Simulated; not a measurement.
L1₀ (CuAu-type) FePt, treated with PBE (plane waves, PAW).

Run with plane-wave cutoff 520 eV, 24×24×18 k mesh (along the axes of the cell as run), Fermi–Dirac smearing of width 0.052 eV, spin-polarised with parallel moments, scalar-relativistic PAW data made under PBE.

Computed at the level's own relaxed cell.

```
CELL_PARAMETERS angstrom
      2.72938     0.00000     0.00000
      0.00000     2.72938     0.00000
      0.00000     0.00000     3.76478
ATOMIC_POSITIONS crystal
  Fe 0.00000 0.00000 0.00000
  Pt 0.50000 0.50000 0.50000
```

**Question.** Give the elastic tensor (Voigt notation, GPa, ions relaxed, in the Cartesian axes of the cell as printed).

**Answer.** 
```
  369.9    77.9   152.6     0.0     0.0     0.0
   77.9   369.9   152.6     0.0     0.0     0.0
  152.6   152.6   303.8     0.0     0.0     0.0
    0.0     0.0     0.0   110.3     0.0     0.0
    0.0     0.0     0.0     0.0   110.3     0.0
    0.0     0.0     0.0     0.0     0.0    52.3
```

Spin–orbit coupling is not included.

Computed values are for the static lattice.
